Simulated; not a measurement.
# Zr₂Si (I4/mcm, No. 140; start mp-1278): equilibrium volume per atom by level of theory

No measured value is used here.

```csv
level (code),value (Å³/atom)
LDA,18.43
PBE,___
PBEsol,18.85
PBE-D3(BJ),18.75
PBE-D4,19.09
```

**Question.** Some entries are withheld; supply them.

**Answer.** 
- PBE, value (Å³/atom): 19.43

LDA, PBE, PBEsol, PBE-D3(BJ), PBE-D4: the relaxation could not lower the start's symmetry, so the cell can be a saddle point above a distorted one. The program's density-functional and Hartree–Fock values are scalar-relativistic unless marked +SOC, with PAW data made under PBE.

A start named mp-… is a Materials Project structure, which can be a computed phase never made.
